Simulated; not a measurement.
We look at the reaction energy. Reaction: NaC8 (P6/mmm) + 8 C (graphite) → NaC16 (C2/m). Negative: the products are lower in energy.

NaC16 (C2/m), 17 atoms in the cell; this is a structure built by hand that this text hasn't matched to a measured one, k-point mesh 8×8×5 on the run's own vectors.
```
NaC16
1.0
   -4.28795     2.47580     0.00517
   -4.28795    -2.47580     0.00517
   -1.43862     0.00000     7.91994
C Na
16 1
Direct
  0.00121   0.00121   0.99366
  0.16745   0.16745   0.99442
  0.90381   0.90381   0.56895
  0.07032   0.07032   0.56813
  0.00121   0.50035   0.99367
  0.16815   0.66729   0.99365
  0.90381   0.40296   0.56894
  0.07075   0.56988   0.56894
  0.50035   0.00121   0.99367
  0.66729   0.16815   0.99365
  0.40296   0.90381   0.56894
  0.56988   0.07075   0.56894
  0.50079   0.50079   0.99447
  0.66729   0.66729   0.99366
  0.40366   0.40366   0.56818
  0.56989   0.56989   0.56893
  0.78570   0.78570   0.28130
```

NaC8 (P6/mmm), 9 atoms in the cell; this is a structure built by hand that this text hasn't matched to a measured one, k-point mesh 8×8×8 on the run's own vectors.
```xyz
9
Lattice="-4.4817 0.0000 0.0000 0.0000 2.4883 4.3099 0.0000 2.4883 -4.3099" Properties=species:S:1:pos:R:3 pbc="T T T"
C      0.0000     0.0000    -0.0086
C      0.0000     2.4883    -2.8878
C      0.0000     1.2390     2.1375
C      0.0000     3.7274    -0.7299
C      0.0000     3.7376     2.1375
C      0.0000     1.2493    -0.7299
C      0.0000     2.4883    -0.0145
C      0.0000     2.4883     1.4162
Na    -2.2408     2.4883     2.8588
```

C (graphite, P6₃/mmc), 4 atoms in the cell, k-point mesh 18×18×6 on the run's own vectors. Conventional cell: a = b = 2.465 Å, c = 6.742 Å, α = β = 90.00°, γ = 120.00°.

Computed with an electronic-structure code (plane waves, PAW), the program's default PAW set, cutoff 420 eV, 500 eV for r2SCAN. The structures are at rest with PBE+D3(BJ); other levels are single points on them, but for the rows marked own geometry. Neutral cells; Fermi-Dirac smearing of at most 0.05 eV in the solids, energies taken to zero width. The lattices are those relaxed with PBE+D3(BJ), so at other levels the solids can be strained, which adds to the spread. Larger cells are relaxed on a coarser mesh till forces fall under 0.03 eV/Å, which some starts already meet. A dispersion term (D3(BJ), or D4 for r2SCAN) was computed beside these levels and is taken off wherever the name lacks it. Nuclei at rest; no vibrational terms. Cells are local rest points, mostly with their start's symmetry.

Levels: PBE, PBE+D3(BJ), PBEsol, r2SCAN, r2SCAN+D4, r2SCAN+D4 (own geometry).

Q: Is the change downhill or uphill at each level?

A: downhill: PBE (-0.14), PBEsol (-0.13), r2SCAN (-0.14), r2SCAN+D4 (-0.07), r2SCAN+D4 (own geometry) (-0.07); uphill: PBE+D3(BJ) (0.10) (values in eV; within 0.05 eV of zero counts as too close to call). The levels shown span 0.24 eV, from PBE (-0.14) to PBE+D3(BJ) (0.10). They disagree on the sign.

The program is a quantum-chemistry and plane-wave code.
